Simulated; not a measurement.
## What uniaxial strain ε_xx = +4.36 % does to CaF2

Take CaF2 in the fluorite structure (space group Fm-3m, No. 225; a = 5.421 Å) as the base. Axes: x, y, z lie along the cube axes.

It is then changed as follows: the cell is stretched by 4.36 % along x with no lateral relaxation; the atoms relax in the strained cell.

Level of theory: PBEsol, scalar-relativistic without spin-orbit coupling. Γ-centred 11×11×11 mesh, Fermi–Dirac width 0.05 eV.

| quantity | base | changed | shift |
|---|---|---|---|
| volume per atom | 13.27 Å³ | 13.85 Å³ | +0.58 Å³ |
| space group | Fm-3m (No. 225) | I4/mmm (No. 139) | – |
| shortest interatomic distance | 234.7 pm | 238.2 pm | +3.5 pm |
| energy relative to the base (free energy F) | 0 meV/atom | +12 meV/atom | +12 meV/atom |
| pressure (mean of the normal stresses, compression positive) | 0.0 kbar | -33.5 kbar | -33.5 kbar |
| band gap (an upper bound: an edge found on the path is not a true extremum; both cells) | 7.25 eV | 6.88 eV | -0.37 eV |
| stress (xx, yy, zz, yz, xz, xy; compression positive) | – | (-6.64, -1.70, -1.70, 0.00, 0.00, 0.00) GPa | – |

Final structure:

```xyz
3
Lattice="0.0000 2.7103 2.7103 2.8284 0.0000 2.7103 2.8284 2.7103 0.0000" Properties=species:S:1:pos:R:3 pbc="T T T"
Ca     0.0000     0.0000     0.0000
F      1.4142     1.3551     1.3551
F      4.2426     4.0654     4.0654
```

Cost of the whole job for the changed cell (relaxation, final SCF and bands): roughly 10 core-seconds.

No phonon test of stability was made.
